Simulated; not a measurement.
Cost and result by functional for the adsorption energy of NH2 on the 1x1 (111) surface of rock-salt TiN (cut with top plane Ti), one in a 2x2 cell, started at the site 'over N at depth 1.1 Å', in the program (plane waves, PAW). Single points on the PBE structure, on one kind of machine; costs are rough ratios of the slab run's core time (references not counted) to the cheapest single point. r2SCAN's cost holds its higher cutoff (500 against 420 eV). Differences are taken against r2SCAN for comparison alone: no measured value is at hand, so the table doesn't rank accuracy.

Host crystal: rock-salt TiN, a metal or without a clear band gap (PBE).

Slab: 31 atoms, 7.2 Å thick at the start under the adsorbate (thin: gaps and levels are the slab's own); k 5x5x1, smearing 0.1 eV, dipole-corrected; 12 atoms held, the rest relaxed; start symmetry kept, larger cells not searched; no spin, no spin-orbit, no U, no dispersion correction. At the end it is bonded to 3 Ti. In PBE this state lies 0.08 eV over the lowest of the starts that converged ('top Ti'). These notes are the PBE run's. Adsorption energies are against NH3(g) − ½ H2(g). A negative adsorption energy means that the adsorbate is more stable on the surface than in its reference.

| functional | relative cost | adsorption energy (eV) | less r2SCAN (eV) |
|---|---|---|---|
| RPBE | 1 | -1.27 | 0.50 |
| r2SCAN | 2 | -1.77 | 0.00 |
| PBE (the relaxed run's value) | – | -1.53 | 0.24 |

The values span 0.50 eV, while the single points' costs differ by a factor of roughly 2. Differences are of unrounded values.

The program is a quantum-chemistry and plane-wave code.
